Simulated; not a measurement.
## Ni2P, element substitutions

The reference is Ni2P (space group P-62m, No. 189; non-magnetic).

```cif
data_Ni6P3
_chemical_formula_sum 'Ni6 P3'
_space_group_name_H-M_alt 'P 1'
_space_group_IT_number 1
_cell_length_a 5.80475
_cell_length_b 5.80475
_cell_length_c 3.31843
_cell_angle_alpha 90.000
_cell_angle_beta 90.000
_cell_angle_gamma 120.000
loop_
_space_group_symop_operation_xyz
  'x, y, z'
loop_
_atom_site_label
_atom_site_type_symbol
_atom_site_fract_x
_atom_site_fract_y
_atom_site_fract_z
_atom_site_occupancy
Ni1 Ni 0.60033 0.00000 0.50000 1
Ni2 Ni 0.39967 0.39967 0.50000 1
Ni3 Ni 0.00000 0.60033 0.50000 1
Ni4 Ni 0.74060 0.74060 0.00000 1
Ni5 Ni 0.00000 0.25940 0.00000 1
Ni6 Ni 0.25940 0.00000 0.00000 1
P1 P 0.33333 0.66667 0.00000 1
P2 P 0.66667 0.33333 0.00000 1
P3 P 0.00000 0.00000 0.50000 1
```

Each row replaces one element on all its sites; cell and atoms are relaxed.

Level of theory: PBEsol, PAW, cutoff 420 eV, no spin-orbit coupling.

Candidates:
(a) Ni → Te
(b) P → Bi
(c) P → Sb

For the base:

```
Property               Value
-------------------  -------
Lattice parameter a  5.805 Å
```

Q: Order them by lattice parameter a, highest first.

A: (a) Ni → Te (7.951 Å), (b) P → Bi (6.398 Å), (c) P → Sb (6.297 Å)

Stability against distortions was not tested. As relaxed here, Te2P, Ni2Bi and Ni2Sb are hypothetical phases, not in the database extracts checked. Seeded moments were not kept for the base, P → Bi and P → Sb. The final runs are not spin-polarised. An odd electron count without spin: Te2P, Ni2P, Ni2Bi and Ni2Sb.
